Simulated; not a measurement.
**GaN: alloy series**

The parent structure is GaN in the zinc blende structure (space group F-43m, No. 216).

```
GaN
1.0
    0.00000     2.24896     2.24896
    2.24896     0.00000     2.24896
    2.24896     2.24896     0.00000
N Ga
1 1
Direct
  0.75000   0.75000   0.75000
  0.00000   0.00000   0.00000
```

The other end (x = 1) is InN in the zinc blende structure (space group F-43m, No. 216): 15.62 Å³/atom, gap zero with r2SCAN, which underestimates it; this end may not be an ambient phase.

In replaces a fraction x of Ga; each row is one arrangement (x, atoms in the cell, starting space group or random), fully relaxed.

Levels (PAW): r2SCAN (500 eV, no spin-orbit coupling); HSE06 (420 eV, scalar-relativistic without spin-orbit coupling).

Band gaps by level, all at the geometries relaxed with r2SCAN:

```tsv
case	r2SCAN	HSE06
base	2.17 eV	3.00 eV
x(In) = 0.25, 8 atoms, P-4m2	1.24 eV	2.01 eV
x(In) = 0.333, 6 atoms, Imm2	1.06 eV	1.82 eV
x(In) = 0.5, 8 atoms, Cm	0.67 eV	1.39 eV
x(In) = 0.667, 6 atoms, Imm2	0.35 eV	1.03 eV
x(In) = 0.75, 8 atoms, Pmm2	0.20 eV	0.86 eV
x(In) = 0.75, 8 atoms, Amm2	0.14 eV	0.80 eV
x(In) = 0.75, 8 atoms, P-4m2	0.19 eV	0.85 eV
```

Single points use the geometry relaxed with r2SCAN. Each cell is one ordered arrangement of few atoms, which overstates ordering effects compared with a random alloy. Whether these cells are dynamically stable was not tested. All final runs are without spin polarisation. This is not the structure that GaN has at room temperature and ambient pressure. This is not the structure that InN has at room temperature and ambient pressure. The zero or small gap of InN and In3GaN4 can change with the level of theory.
